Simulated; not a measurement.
# Hypothetical rock salt WGe, thickness series

Start from WGe in the rock salt structure (space group Fm-3m, No. 225; a = 5.156 Å; a hypothetical phase, not in the database extracts checked). Axes: x, y, z lie along the cube axes.

Free-standing slabs (2 atom(s) a layer) normal to the z axis with 15 Å of vacuum; in-plane cell held at bulk, atoms relaxed within the symmetry of the cut slab. From two layers up the layers buckle strongly, so these slabs are no longer plain cuts of rock salt: at 7 layers atoms move by up to 1.15 Å, and the slab ends lower in energy per atom than the bulk rock salt phase.

Calculations: PBE (PAW, without spin-orbit coupling).

Notes on the quantities. layer's space group: with vacuum.

| variant | shortest interatomic distance | thickness between the outermost nuclei | layer's space group |
|---|---|---|---|
| base | 2.578 Å | – | – |
| 1 layer | 2.578 Å | – | P4/mmm (No. 123) |
| 2 layers | 2.659 Å | 3.84 Å | P4/nmm (No. 129) |
| 3 layers | 2.378 Å | 5.77 Å | P4/mmm (No. 123) |
| 4 layers | 2.583 Å | 9.30 Å | P4/nmm (No. 129) |
| 5 layers | 2.516 Å | 12.82 Å | P4/mmm (No. 123) |
| 6 layers | 2.585 Å | 14.62 Å | P4/nmm (No. 129) |
| 7 layers | 2.419 Å | 17.76 Å | P4/mmm (No. 123) |

Stability against distortions was not tested. All final runs are without spin polarisation.
